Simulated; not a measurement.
ZrO₂ (Pnma, No. 62, 12 atoms in the cell; start mp-963; a measured phase of this formula has another space group), treated with HSE06 (PAW).

Run with plane-wave cutoff 500 eV, 4×6×4 k mesh (along the axes of the cell as run), gaussian smearing 0.02 eV, scalar-relativistic PAW data made under PBE.

Cell (relaxed with r²SCAN):

```yaml
crystal:
  lattice:
    - [5.57711, 0.00000, 0.00000]
    - [0.00000, 3.34971, 0.00000]
    - [0.00000, 0.00000, 6.49684]
  atoms:
    - { symbol: Zr, position: [0.75221, 0.25000, 0.10860] }
    - { symbol: Zr, position: [0.24779, 0.75000, 0.89140] }
    - { symbol: Zr, position: [0.74779, 0.75000, 0.60860] }
    - { symbol: Zr, position: [0.25221, 0.25000, 0.39140] }
    - { symbol: O, position: [0.97659, 0.75000, 0.33987] }
    - { symbol: O, position: [0.02341, 0.25000, 0.66013] }
    - { symbol: O, position: [0.52341, 0.25000, 0.83987] }
    - { symbol: O, position: [0.47659, 0.75000, 0.16013] }
    - { symbol: O, position: [0.86056, 0.75000, 0.92430] }
    - { symbol: O, position: [0.13944, 0.25000, 0.07570] }
    - { symbol: O, position: [0.63944, 0.25000, 0.42430] }
    - { symbol: O, position: [0.36056, 0.75000, 0.57570] }
```

Estimate the band gap that the calculation returns.


- band gap = 4.44 eV (on the SCF k mesh)

Note: cell and atoms aren't relaxed at this level (largest force component 0.11 eV/Å, pressure -3.5 GPa).

Spin–orbit coupling is not included.

Static lattice: no zero-point or thermal effects.

A start named mp-… is a Materials Project structure, which need not be a measured phase.
